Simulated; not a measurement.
Start of a relaxation of zinc-blende GaSb (1 1 1) on zinc-blende InAs (1 1 1) (film strained to the substrate, started from cuts of the bulks and a machine-learned relaxation), prepared with a machine-learned potential:

```xyz
16
Lattice="4.3739 0.0000 0.1734 2.1870 3.7879 0.1605 2.5649 1.8098 28.8556" Properties=species:S:1:pos:R:3 pbc="T T T"
As     2.5244     0.9570     2.4580
As     4.6261     2.1520     6.1370
As     2.3063     3.3237     9.6548
As     1.9262     0.6513    13.1422
In     2.5566     3.4994     1.6114
In     2.4722     0.9091     5.1378
In     4.5374     2.0852     8.8256
In     6.3521     3.1869    12.4884
Ga     8.0637     4.4813    15.9691
Ga     3.4301     1.8964    19.3252
Ga     5.4715     3.0477    23.0415
Ga     7.5543     4.2292    26.7518
Sb     3.6388     1.9384    16.6540
Sb     5.5824     3.1403    20.3560
Sb     7.6248     4.2928    24.0652
Sb     3.1390     1.6834    27.4769
```

Method: PBE (plane waves to 420 eV, PAW). Scalar-relativistic, without spin–orbit coupling; the runs are not spin-polarised. Its k-point mesh 6×6×1, Fermi–Dirac width 0.05 eV.

Held fixed: cell quantities a, b, gamma; free forces relaxed under 0.04 eV/Å.

Problem. What does it relax into, and how much energy is released?

Solution. The energy falls by 0.082 eV, and the end is a continuous zinc-blende stack across both interfaces, trigonal but for small leftover displacements (which make it formally P1).

```xyz
16
Lattice="4.3716 -0.0011 0.2251 2.1854 3.7872 0.1955 2.9030 1.8787 28.8967" Properties=species:S:1:pos:R:3 pbc="T T T"
As     2.5363     1.0020     2.4905
As     4.5514     2.1808     6.1959
As     2.1826     3.3633     9.6757
As     1.9906     0.7558    13.1856
In     2.5816     3.5476     1.6542
In     2.4120     0.9388     5.1687
In     4.4159     2.1202     8.8702
In     6.4101     3.2995    12.5716
Ga     8.4046     4.4926    16.0874
Ga     3.8503     1.8901    19.3958
Ga     5.8522     3.0707    23.1285
Ga     7.8703     4.2511    26.8590
Sb     3.9856     1.9482    16.7151
Sb     5.9888     3.1315    20.4444
Sb     7.9918     4.3121    24.1723
Sb     3.4523     1.7062    27.4816
```
